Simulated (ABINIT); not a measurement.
ABINIT run on BeO (P3m1, 4 atoms in the cell): relaxation of the atoms.

Level of theory: PBE, norm-conserving pseudopotentials (PseudoDojo nc-sr-05 PBE standard) (plane waves; ABINIT).

This input was run:

```
# BeO, PseudoDojo nc-sr-05 PBE standard
pp_dirpath "./"
pseudos "Be.upf, O.upf"
acell 2.6919001244 2.6919001244 4.3668600000 Angstrom
rprim
         0.5000000000   -0.8660254038    0.0000000000
         0.5000000000    0.8660254038    0.0000000000
         0.0000000000    0.0000000000    1.0000000000
natom 4
ntypat 2
znucl 4 8
typat 1 1 2 2
xcart
         1.3459500622   -0.7770846307    2.3334316410
         1.3459500622    0.7770846307    0.0000000000
         1.3459500622   -0.7770846307    3.8341030800
         1.3459500622    0.7770846307    1.6506730800
      Angstrom
ecut 44
occopt 3
tsmear 0.00183747
nband 15
kptopt 1
ngkpt 6 6 3
nshiftk 1
shiftk 0 0 0
nstep 60
tolvrs 1.0e-11
ionmov 3
ntime 40
tolmxf 0.000972
prtwf 0
prtden 0
enunit 1
```

Log, with long lists cut:

```
--- !BeginCycle
solver: {iscf: 7, nstep: 60, nline: 4, wfoptalg: 0, }
tolerances: {tolvrs: 1.00E-11, }
...

     iter   Etot(hartree)      deltaE(h)  residm     vres2
 ETOT  1  -61.050600464317    -6.105E+01 9.208E-02 3.721E+02
 ETOT  2  -61.108046902412    -5.745E-02 2.253E-02 3.423E+02
 ETOT  3  -61.219872834059    -1.118E-01 8.263E-03 1.563E+00
 ETOT  4  -61.220209749409    -3.369E-04 2.039E-03 2.058E-01
 ETOT  5  -61.220249261460    -3.951E-05 1.076E-03 8.859E-02
   [... 3 lines left out ...]
 ETOT  9  -61.220259362180    -2.165E-10 9.663E-05 3.976E-08
 ETOT 10  -61.220259362183    -2.665E-12 1.010E-04 5.955E-10
 ETOT 11  -61.220259362183    -1.421E-14 1.992E-05 1.657E-11
 ETOT 12  -61.220259362183     4.974E-13 2.062E-05 1.145E-12
 At SCF step   12       vres2   =  1.15E-12 < tolvrs=  1.00E-11 =>converged.

 Cartesian components of stress tensor (hartree/bohr^3)
  sigma(1 1)= -1.27619807E-04  sigma(3 2)=  0.00000000E+00
  sigma(2 2)= -1.27619807E-04  sigma(3 1)=  0.00000000E+00
  sigma(3 3)= -4.68877574E-04  sigma(2 1)=  0.00000000E+00

---OUTPUT-----------------------------------------------------------------------

 Cartesian coordinates (xcart) [bohr]
  2.54347700609840E+00 -1.46847713409758E+00  4.40954675129993E+00
  2.54347700609840E+00  1.46847713425226E+00  0.00000000000000E+00
  2.54347700609840E+00 -1.46847713409758E+00  7.24540478645333E+00
  2.54347700609840E+00  1.46847713425226E+00  3.11932005612683E+00
 Reduced coordinates (xred)
  6.66666666657889E-01  3.33333333342111E-01  5.34350000000000E-01
   [... lines left out ...]
 At Broyd/MD step   4, gradients are converged :
 Fermi (or HOMO) energy (eV) =   8.10275   Average Vxc (eV)= -11.62191
total_energy        : -6.12292603526954E+01
   [... lines left out ...]
     3        0.000000000000      0.000000000000      0.008768505096
     4        0.000000000000      0.000000000000      0.008100440578

-Cartesian components of stress tensor (GPa)         [Pressure=  4.7494E+00 GPa]
- sigma(1 1)= -4.59827297E+00  sigma(3 2)=  0.00000000E+00
- sigma(2 2)= -4.59827298E+00  sigma(3 1)=  0.00000000E+00
- sigma(3 3)= -5.05152976E+00  sigma(2 1)=  0.00000000E+00

 Calculation completed.
```

The run converged. 

Summary of the result:
| Quantity | Value |
|---|---|
| Free energy E − TS | -1666.13 eV |
| Top of the valence band (on the code's own zero) | 3.64 eV |
| Gap on the k-point mesh | 7.75 eV |
| Pressure | 4.75 GPa |
| Largest force (vector length) | 0.049 eV/Å |
| Relaxation steps | 4 |

The starting cell has typed, rounded lattice constants, without a prior relaxation at this level. Its lattice was rescaled by up to half a per cent. For this run, on top of that: one atom moved by 0.15 angstrom. The relaxation keeps the symmetry of its start, so its end need not be a minimum.

Cost on one core of a shared machine: roughly 2 min.
